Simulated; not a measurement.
# (AlN)7/(TiN)1 rock salt (001) superlattice on AlN (AlN held in this type, which need not be the stable form)

A (001) superlattice of 7 layers of AlN and 1 of TiN (both in the rock salt type), in-plane lattice that of AlN; the cell holds Al7N8Ti1 (AlN held in this type, which need not be the stable form).

Method: PBE (plane waves to 420 eV, PAW). Scalar-relativistic, without spin–orbit coupling; the runs are not spin-polarised. Its k-point mesh 13×13×3, Fermi–Dirac width 0.05 eV.

```
Quantity                                                                               Result
----------------------------------------------------------------------  ---------------------
period                                                                                16.56 Å
in-plane lattice vector                                                               2.878 Å
strain of bulk TiN held on this lattice, in plane and along the normal  -4.15 %, then +1.80 %
```

```xyz
16
Lattice="2.8783 0.0000 0.0000 0.0000 2.8783 0.0000 0.0000 0.0000 16.5621" Properties=species:S:1:pos:R:3 pbc="T T T"
Al     0.0000     0.0000     0.0340
N      1.4392     1.4392     0.0538
Al     1.4392     1.4392     2.0844
N      0.0000     0.0000     2.0802
Al     0.0000     0.0000     4.1175
N      1.4392     1.4392     4.1181
Al     1.4392     1.4392     6.1530
N      0.0000     0.0000     6.1530
Al     0.0000     0.0000     8.1885
N      1.4392     1.4392     8.1878
Al     1.4392     1.4392    10.2216
N      0.0000     0.0000    10.2257
Al     0.0000     0.0000    12.2720
N      1.4392     1.4392    12.2521
Ti     1.4392     1.4392    14.4340
N      0.0000     0.0000    14.4340
```
